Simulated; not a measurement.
The work function (top / bottom face where they differ) in a series of structures.

Cell A: a sheet of composition Be2 laid out as a (0001) plane of Be (hcp, P6₃/mmc), 2 atoms, hexagonal cell of 2.26 Å (4.4 Å²), symmetry P-3m1, 1.9 Å thick under 16 Å of vacuum, in-plane vectors held at the crystal's; planes from bottom to top: Be × 2; all atoms within 0.5 Å of the crystal's sites, so no reconstruction; a model cell; spin state with PBE: run without spin, k-point mesh 23×23×1.
```yaml
crystal:
  lattice:
    - [2.26391, 0.00000, 0.00000]
    - [1.13195, 1.96060, 0.00000]
    - [0.00000, 0.00000, 17.76872]
  atoms:
    - { symbol: Be, position: [0.66667, 0.66667, 0.44761] }
    - { symbol: Be, position: [0.00000, 0.00000, 0.55239] }
```

Cell B: a slab of Be (hcp, P6₃/mmc) cut along (0001), 4 atoms, hexagonal cell of 2.26 Å (4.4 Å²), symmetry P-3m1, 5.5 Å thick under 16 Å of vacuum, in-plane vectors held at the crystal's; planes from bottom to top: Be × 4; all atoms within 0.5 Å of the crystal's sites, so no reconstruction; spin state with PBE: run without spin, k-point mesh 23×23×1.
```
CELL_PARAMETERS angstrom
      2.26391     0.00000     0.00000
      1.13195     1.96060     0.00000
      0.00000     0.00000    21.30616
ATOMIC_POSITIONS crystal
  Be 0.66667 0.66667 0.37110
  Be 0.00000 0.00000 0.45745
  Be 0.66667 0.66667 0.54255
  Be 0.00000 0.00000 0.62890
```

Cell C: a slab of Be (hcp, P6₃/mmc) cut along (0001), 16 atoms, hexagonal cell of 2.26 Å (4.4 Å²), symmetry P-3m1, 26.9 Å thick under 16 Å of vacuum, in-plane vectors held at the crystal's; planes from bottom to top: Be × 16; all atoms within 0.5 Å of the crystal's sites, so no reconstruction; spin state with PBE: run without spin, k-point mesh 23×23×1.
```xyz
16
Lattice="2.2639 0.0000 0.0000 1.1320 1.9606 0.0000 0.0000 0.0000 42.5308" Properties=species:S:1:pos:R:3 pbc="T T T"
Be     2.2639     1.3071     7.8244
Be     0.0000     0.0000     9.6552
Be     2.2639     1.3071    11.4548
Be     0.0000     0.0000    13.2456
Be     2.2639     1.3071    15.0292
Be     0.0000     0.0000    16.8117
Be     2.2639     1.3071    18.5932
Be     0.0000     0.0000    20.3746
Be     2.2639     1.3071    22.1562
Be     0.0000     0.0000    23.9376
Be     2.2639     1.3071    25.7191
Be     0.0000     0.0000    27.5016
Be     2.2639     1.3071    29.2852
Be     0.0000     0.0000    31.0760
Be     2.2639     1.3071    32.8755
Be     0.0000     0.0000    34.7064
```

Computed with an electronic-structure code (plane waves, PAW), its PAW set soft_1, cutoff 420 eV. The structures are at rest with PBE, within the held lattices. Neutral cells; Fermi-Dirac smearing of at most 0.10 eV in the solids, energies taken to zero width. The structures are the rest points that the relaxations reached, not proven lowest. Values are for these cell sizes. A dispersion term ran beside these levels; it doesn't touch the electrons. Vacuum level less Fermi level; the slabs are metallic.

### Question
Predict the work function (top / bottom face where they differ) (eV) of each cell with PBE.

### Answer
```tsv
system	PBE
A	5.11
B	5.32
C	5.29
```

With PBE the top face's value is lowest for A and highest for B.

The program is a quantum-chemistry and plane-wave code.
